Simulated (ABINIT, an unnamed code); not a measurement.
An unnamed-code input for a self-consistent single point of Ba₂HfS₄ (I4/mmm, 7 atoms in the cell) (DFT, PBEsol, plane waves, PAW files made with PBE):

Unnamed-code input:
```yaml
crystal:
  lattice:
    - [-2.44316500, 2.44316500, 7.82900900]
    - [2.44316500, -2.44316500, 7.82900900]
    - [2.44316500, 2.44316500, -7.82900900]
  atoms:
    - { symbol: Ba, position: [0.35780000, 0.35780000, 0.00000000] }
    - { symbol: Ba, position: [0.64220000, 0.64220000, 0.00000000] }
    - { symbol: Hf, position: [0.00000000, 0.00000000, 0.00000000] }
    - { symbol: S, position: [0.50000000, 0.00000000, 0.50000000] }
    - { symbol: S, position: [0.00000000, 0.50000000, 0.50000000] }
    - { symbol: S, position: [0.83864000, 0.83864000, 0.00000000] }
    - { symbol: S, position: [0.16136000, 0.16136000, 0.00000000] }
basis:
  ecutwfc: 420.0
kpoints:
  mp_grid: { grid: [5, 5, 5] }
hamiltonian:
  xc: pbesol
  pseudopotentials: { paw: { folder: ./paw }, kind: paw }
scf:
  occupations: { method: fixed }
output:
  forces: true
  eigenvalues: true
  stress: true
```

### Question
Write the same calculation as an input for ABINIT.

### Answer
One input that does it (others would too):

```
# Ba2HfS4, PseudoDojo nc-sr-04 PBEsol standard
pp_dirpath "./"
pseudos "Ba.upf, Hf.upf, S.upf"
acell 8.5575400879 8.5575400879 8.5575400879 Angstrom
rprim
        -0.2854985165    0.2854985165    0.9148667631
         0.2854985165   -0.2854985165    0.9148667631
         0.2854985165    0.2854985165   -0.9148667631
natom 7
ntypat 3
znucl 56 72 16
typat 1 1 2 3 3 3 3
xred
         0.3578000000    0.3578000000    0.0000000000
         0.6422000000    0.6422000000    0.0000000000
         0.0000000000    0.0000000000    0.0000000000
         0.5000000000    0.0000000000    0.5000000000
         0.0000000000    0.5000000000    0.5000000000
         0.8386400000    0.8386400000    0.0000000000
         0.1613600000    0.1613600000    0.0000000000
ecut 29
occopt 1
nband 32
kptopt 1
ngkpt 5 5 5
nshiftk 1
shiftk 0 0 0
nstep 60
tolvrs 1.0e-10
diemac 12
prtwf 0
prtden 0
prtvol 1
```

Basis, cutoffs, solver keys and any potentials are the target program's own. This input uses DFT, PBEsol, plane waves, norm-conserving pseudopotentials (PseudoDojo nc-sr-04 PBEsol standard).

The starting cell comes from a database of computed structures (which also holds hypothetical and non-ambient phases and stackings), without a prior relaxation at this level. Its lattice was rescaled by a random factor within 2.5 % of one.
